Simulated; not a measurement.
A 96-atom cell of Cl on the O site in polar orthorhombic HfO2, charge 0, off equilibrium (a step of a relaxation). The numbers are results of PBE, PAW (plane waves to 420 eV), not measurements. 2×2×2 shifted k-points, spin-polarised from a moment of 1 μB. The relaxation began from the geometry relaxed at the charge before, with small random moves.

```
96
Lattice="10.588 0.000 0.000 0.000 10.138 0.000 0.000 0.000 10.202" Properties=species:S:1:pos:R:3 pbc="T T T"
Hf     0.094     0.966     1.682
Hf     2.562     1.351     3.975
Hf     2.963     3.829     1.480
Hf     5.183     3.750     3.945
O      0.811     0.261     3.391
Cl     1.049     2.801     0.234
O      1.536     2.659     2.729
O      1.874     0.315     0.634
O      3.430     4.766     3.244
O      3.799     2.367     0.120
O      4.186     2.388     2.674
O      4.602     4.753     0.626
Hf     0.204     1.311     6.450
Hf     2.524     1.274     8.964
Hf     2.768     3.699     6.473
Hf     5.085     3.725     8.975
O      0.731     0.328     8.255
O      1.218     2.712     5.223
O      1.416     2.704     7.760
O      1.985     0.338     5.769
O      3.326     4.722     8.284
O      3.893     2.361     5.218
O      4.072     2.304     7.740
O      4.585     4.694     5.774
Hf     0.179     6.404     1.311
Hf     2.462     6.448     3.886
Hf     2.831     8.794     1.333
Hf     5.140     8.790     3.880
O      0.736     5.397     3.130
O      1.191     7.793     0.045
O      1.430     7.811     2.616
O      1.976     5.462     0.663
O      3.424     9.834     3.115
O      3.870     7.422     0.048
O      4.083     7.421     2.611
O      4.553     9.827     0.541
Hf     0.174     6.385     6.420
Hf     2.470     6.421     8.996
Hf     2.823     8.748     6.426
Hf     5.121     8.780     8.958
O      0.686     5.433     8.230
O      1.234     7.778     5.168
O      1.424     7.778     7.699
O      1.936     5.392     5.690
O      3.354     9.744     8.249
O      3.884     7.400     5.148
O      4.076     7.395     7.698
O      4.584     9.790     5.684
Hf     5.456     1.350     1.341
Hf     7.799     1.353     3.833
Hf     8.094     3.758     1.317
Hf    10.471     3.683     3.847
O      6.090     0.299     3.108
O      6.406     2.723     0.059
O      6.780     2.725     2.601
O      7.211     0.350     0.558
O      8.696     4.745     3.134
O      8.974     2.518    -0.087
O      9.416     2.392     2.510
O      9.777     4.849     0.455
Hf     5.461     1.343     6.433
Hf     7.745     1.367     8.951
Hf     8.082     3.666     6.318
Hf    10.171     3.825     8.791
O      5.997     0.316     8.200
O      6.535     2.689     5.135
O      6.690     2.750     7.683
O      7.234     0.329     5.639
O      8.540     4.789     8.091
O      9.185     2.321     5.077
O      9.300     2.318     7.587
O      9.871     4.696     5.671
Hf     5.477     6.462     1.322
Hf     7.767     6.407     3.846
Hf     8.100     8.790     1.274
Hf    10.408     8.681     3.915
O      6.027     5.409     3.101
O      6.503     7.824     0.045
O      6.745     7.821     2.598
O      7.191     5.430     0.569
O      8.834     9.922     2.975
O      9.127     7.445     0.015
O      9.351     7.412     2.576
O      9.839     9.775     0.495
Hf     5.464     6.406     6.426
Hf     7.736     6.455     8.971
Hf     8.109     8.794     6.419
Hf    10.404     8.757     8.917
O      5.966     5.430     8.261
O      6.519     7.787     5.149
O      6.713     7.795     7.694
O      7.188     5.362     5.609
O      8.637     9.792     8.226
O      9.150     7.386     5.138
O      9.359     7.395     7.671
O      9.868     9.764     5.685
```

Question: Which atoms (counted from 1) feel the largest forces, and how much energy is released by the end of this relaxation?

Answer: 
```
atom     Fx     Fy     Fz  size (eV/Å)
----  -----  -----  -----  -----------
O84   -0.32  -0.16  -0.40         0.54
O5     0.27   0.28   0.32         0.50
Hf88  -0.02   0.18   0.38         0.43
Cl6   -0.14   0.29  -0.22         0.39
Hf76  -0.12   0.16  -0.32         0.38
Hf13  -0.16  -0.27  -0.19         0.36
```
Relaxation lowers the energy by 0.32 eV.
